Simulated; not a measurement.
# What Si vacancy, symmetric start does to SiC

Consider a 32-atom supercell of SiC in the wurtzite structure (space group P6_3mc, No. 186; a = 3.0759 Å, c = 5.0477 Å) at its relaxed geometry.

It is then changed as follows: one Si atom is removed (neutral vacancy), atoms relaxed at fixed cell.

Level of theory: plane-wave PAW DFT at the PBEsol level (unnamed code 420 eV), no SOC. k-mesh 5×5×5 (Γ-centred); smearing 0.01 eV (Fermi–Dirac).

The pressure goes from zero to 2.7 GPa and the gap of the supercell decreases by 1.685 eV to 0.44 eV. The largest displacement of a host atom from its site in the perfect cell is 0.74 Å and the mean distance from the defect site to its nearest host atoms goes up by 0.427 Å to 2.31 Å.

The magnetic state is the one reached from the starting moments; the real material's order can differ, and small cells can't hold many antiferromagnetic ones. The cell is small, so the values are those of an ordered compound at a high defect concentration; dilute-limit values will differ. The defect started on the symmetric site and kept its symmetry, so it may sit on a saddle. Seeded moments were not kept for Si vacancy. A gap here joins edges of opposite spin (a spin-flip gap). The defect cell is spin-polarised and ends with a total moment of 0.0 μB, but it isn't non-magnetic: local moments of opposite sign cancel (absolute moment 1.4 μB). The neutral Si vacancy in SiC is usually found in a high-spin state, so this low-spin solution, with its gap and relaxation, may not be the ground state.
